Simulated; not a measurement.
Structure of amorphous Si16La2O37 on rock-salt TiN (001) (periodic cell): The frame is taken from a snapshot of dynamics held at 1440 K (mean kinetic temperature of the stretch 1344 K), run with the CHGNet potential and a short-range wall. O and N atoms were pushed apart under 1.9 Å during the dynamics, to hinder bonds among them. The film was packed at a set density and make-up, and crystal atoms are held in the hot stages. The stretch lasted under a few ps.

```yaml
crystal:
  lattice:
    - [9.00904, 0.00000, 0.00000]
    - [0.00000, 9.00904, 0.00000]
    - [0.00000, 0.00000, 18.14567]
  atoms:
    - { symbol: N, position: [0.99150, 0.96584, 0.02682] }
    - { symbol: N, position: [0.01584, 0.33817, 0.02015] }
    - { symbol: N, position: [0.00524, 0.64480, 0.01340] }
    - { symbol: N, position: [0.32286, 0.01987, 0.01412] }
    - { symbol: N, position: [0.33923, 0.33625, 0.01923] }
    - { symbol: N, position: [0.32794, 0.67073, 0.01681] }
    - { symbol: N, position: [0.68541, 0.98388, 0.98919] }
    - { symbol: N, position: [0.66210, 0.31589, 0.01481] }
    - { symbol: N, position: [0.67950, 0.63523, 0.03250] }
    - { symbol: N, position: [0.15309, 0.16126, 0.13492] }
    - { symbol: N, position: [0.20347, 0.49141, 0.13894] }
    - { symbol: N, position: [0.16676, 0.81383, 0.13419] }
    - { symbol: N, position: [0.50377, 0.15929, 0.12587] }
    - { symbol: N, position: [0.50329, 0.48461, 0.13095] }
    - { symbol: N, position: [0.48568, 0.83292, 0.14146] }
    - { symbol: N, position: [0.83983, 0.18016, 0.12411] }
    - { symbol: N, position: [0.84941, 0.48716, 0.13267] }
    - { symbol: N, position: [0.84585, 0.83260, 0.12335] }
    - { symbol: N, position: [0.02752, 0.97197, 0.25315] }
    - { symbol: N, position: [0.99822, 0.32704, 0.27285] }
    - { symbol: N, position: [0.03646, 0.66663, 0.26424] }
    - { symbol: N, position: [0.33113, 0.00610, 0.25641] }
    - { symbol: N, position: [0.34366, 0.32744, 0.25443] }
    - { symbol: N, position: [0.34724, 0.66564, 0.25932] }
    - { symbol: N, position: [0.67173, 0.99160, 0.25121] }
    - { symbol: N, position: [0.70217, 0.31884, 0.24016] }
    - { symbol: N, position: [0.67534, 0.68054, 0.25518] }
    - { symbol: N, position: [0.16565, 0.13365, 0.37139] }
    - { symbol: N, position: [0.17591, 0.48681, 0.36863] }
    - { symbol: N, position: [0.18126, 0.84265, 0.37134] }
    - { symbol: N, position: [0.51829, 0.15059, 0.36146] }
    - { symbol: N, position: [0.52903, 0.46839, 0.36961] }
    - { symbol: N, position: [0.49803, 0.82536, 0.38461] }
    - { symbol: N, position: [0.83383, 0.13296, 0.36536] }
    - { symbol: N, position: [0.84485, 0.49904, 0.37178] }
    - { symbol: N, position: [0.82573, 0.82905, 0.37352] }
    - { symbol: Ti, position: [0.15477, 0.18233, 0.00782] }
    - { symbol: Ti, position: [0.18759, 0.48509, 0.03413] }
    - { symbol: Ti, position: [0.17302, 0.85188, 0.02590] }
    - { symbol: Ti, position: [0.51455, 0.16391, 0.99395] }
    - { symbol: Ti, position: [0.50555, 0.48475, 0.02625] }
    - { symbol: Ti, position: [0.51486, 0.87162, 0.02129] }
    - { symbol: Ti, position: [0.84161, 0.12338, 0.01050] }
    - { symbol: Ti, position: [0.86327, 0.49274, 0.01788] }
    - { symbol: Ti, position: [0.85114, 0.78673, 0.00234] }
    - { symbol: Ti, position: [0.99120, 0.99258, 0.14223] }
    - { symbol: Ti, position: [0.99349, 0.33362, 0.13695] }
    - { symbol: Ti, position: [0.04004, 0.64956, 0.13081] }
    - { symbol: Ti, position: [0.33455, 0.99917, 0.12886] }
    - { symbol: Ti, position: [0.33626, 0.28948, 0.13154] }
    - { symbol: Ti, position: [0.36853, 0.64738, 0.13142] }
    - { symbol: Ti, position: [0.68532, 0.98892, 0.15119] }
    - { symbol: Ti, position: [0.65431, 0.32348, 0.12986] }
    - { symbol: Ti, position: [0.69296, 0.67297, 0.13340] }
    - { symbol: Ti, position: [0.16041, 0.15394, 0.24822] }
    - { symbol: Ti, position: [0.18553, 0.49919, 0.26818] }
    - { symbol: Ti, position: [0.19527, 0.83665, 0.26089] }
    - { symbol: Ti, position: [0.53732, 0.16813, 0.25570] }
    - { symbol: Ti, position: [0.53427, 0.49421, 0.24842] }
    - { symbol: Ti, position: [0.49940, 0.84158, 0.25443] }
    - { symbol: Ti, position: [0.84884, 0.15753, 0.24355] }
    - { symbol: Ti, position: [0.85185, 0.47339, 0.26276] }
    - { symbol: Ti, position: [0.86756, 0.80750, 0.24065] }
    - { symbol: Ti, position: [0.02383, 0.98842, 0.35863] }
    - { symbol: Ti, position: [0.02306, 0.31706, 0.37442] }
    - { symbol: Ti, position: [0.00561, 0.64966, 0.37290] }
    - { symbol: Ti, position: [0.36258, 0.01514, 0.37988] }
    - { symbol: Ti, position: [0.34772, 0.32006, 0.36148] }
    - { symbol: Ti, position: [0.38008, 0.63829, 0.38066] }
    - { symbol: Ti, position: [0.68785, 0.97569, 0.39958] }
    - { symbol: Ti, position: [0.68527, 0.31325, 0.37352] }
    - { symbol: Ti, position: [0.67310, 0.67661, 0.38027] }
    - { symbol: Si, position: [0.08827, 0.93581, 0.74650] }
    - { symbol: Si, position: [0.49174, 0.66384, 0.83835] }
    - { symbol: Si, position: [0.68761, 0.90440, 0.90150] }
    - { symbol: Si, position: [0.44993, 0.77562, 0.67633] }
    - { symbol: Si, position: [0.24352, 0.54336, 0.65227] }
    - { symbol: Si, position: [0.55878, 0.08785, 0.66940] }
    - { symbol: Si, position: [0.63797, 0.63465, 0.55217] }
    - { symbol: Si, position: [0.83604, 0.37488, 0.52148] }
    - { symbol: Si, position: [0.99979, 0.61083, 0.77428] }
    - { symbol: Si, position: [0.25896, 0.46702, 0.81816] }
    - { symbol: Si, position: [0.63407, 0.20292, 0.82127] }
    - { symbol: Si, position: [0.79518, 0.06983, 0.56339] }
    - { symbol: Si, position: [0.22480, 0.80571, 0.46229] }
    - { symbol: Si, position: [0.08688, 0.14929, 0.82918] }
    - { symbol: Si, position: [0.76860, 0.47598, 0.84133] }
    - { symbol: Si, position: [0.50692, 0.33644, 0.53714] }
    - { symbol: La, position: [0.17173, 0.16677, 0.56701] }
    - { symbol: La, position: [0.96558, 0.76655, 0.60697] }
    - { symbol: O, position: [0.84522, 0.54525, 0.91310] }
    - { symbol: O, position: [0.98419, 0.79604, 0.76213] }
    - { symbol: O, position: [0.67933, 0.34383, 0.48524] }
    - { symbol: O, position: [0.32677, 0.47470, 0.73044] }
    - { symbol: O, position: [0.61937, 0.55068, 0.81288] }
    - { symbol: O, position: [0.20267, 0.00862, 0.81589] }
    - { symbol: O, position: [0.37733, 0.28686, 0.47926] }
    - { symbol: O, position: [0.07780, 0.73627, 0.50756] }
    - { symbol: O, position: [0.55969, 0.78551, 0.89629] }
    - { symbol: O, position: [0.44818, 0.96026, 0.67012] }
    - { symbol: O, position: [0.48884, 0.21033, 0.61093] }
    - { symbol: O, position: [0.97621, 0.07715, 0.76834] }
    - { symbol: O, position: [0.29192, 0.95883, 0.48624] }
    - { symbol: O, position: [0.38593, 0.55301, 0.88237] }
    - { symbol: O, position: [0.84347, 0.23916, 0.58966] }
    - { symbol: O, position: [0.42495, 0.76644, 0.76646] }
    - { symbol: O, position: [0.77777, 0.29715, 0.83818] }
    - { symbol: O, position: [0.60372, 0.70949, 0.63821] }
    - { symbol: O, position: [0.22718, 0.40147, 0.59664] }
    - { symbol: O, position: [0.85926, 0.50880, 0.76848] }
    - { symbol: O, position: [0.98993, 0.34883, 0.47529] }
    - { symbol: O, position: [0.80263, 0.54510, 0.55438] }
    - { symbol: O, position: [0.03753, 0.16505, 0.91462] }
    - { symbol: O, position: [0.50700, 0.23606, 0.88160] }
    - { symbol: O, position: [0.72286, 0.99389, 0.64170] }
    - { symbol: O, position: [0.56735, 0.21058, 0.74150] }
    - { symbol: O, position: [0.14730, 0.95130, 0.66598] }
    - { symbol: O, position: [0.31914, 0.70667, 0.62817] }
    - { symbol: O, position: [0.64082, 0.74008, 0.48599] }
    - { symbol: O, position: [0.94402, 0.98881, 0.54062] }
    - { symbol: O, position: [0.11651, 0.56631, 0.83782] }
    - { symbol: O, position: [0.66631, 0.02261, 0.83069] }
    - { symbol: O, position: [0.18979, 0.29237, 0.82130] }
    - { symbol: O, position: [0.07920, 0.59668, 0.69102] }
    - { symbol: O, position: [0.84317, 0.83651, 0.90190] }
    - { symbol: O, position: [0.67897, 0.06576, 0.49927] }
    - { symbol: O, position: [0.50546, 0.52191, 0.55499] }
```

All values below come from PBE, scalar-relativistic without spin-orbit coupling (plane waves to 420 eV, PAW). Sampling: a 2×2×1 Γ-centred mesh; Fermi-Dirac width 0.1 eV; no spin polarisation.

What static pressure (without the ions' kinetic part) does the frame have on this sampling and cutoff?

4.52 GPa

Which atoms bear the largest forces, and how large is the r.m.s. force component?

Si75 (6.05 eV/Å along [-0.08, 0.81, -0.58]), Si73 (5.42 eV/Å along [0.23, 0.71, 0.66]), Ti42 (5.35 eV/Å along [-0.63, -0.71, 0.32]), Si78 (5.27 eV/Å along [0.73, 0.66, 0.13]), Ti52 (4.90 eV/Å along [-0.35, 0.14, -0.93]), O127 (4.76 eV/Å along [-0.36, -0.93, -0.05]), Si83 (4.64 eV/Å along [-0.44, -0.69, 0.57]), N20 (4.59 eV/Å along [0.46, -0.23, -0.86]). The r.m.s. component is 1.58 eV/Å.
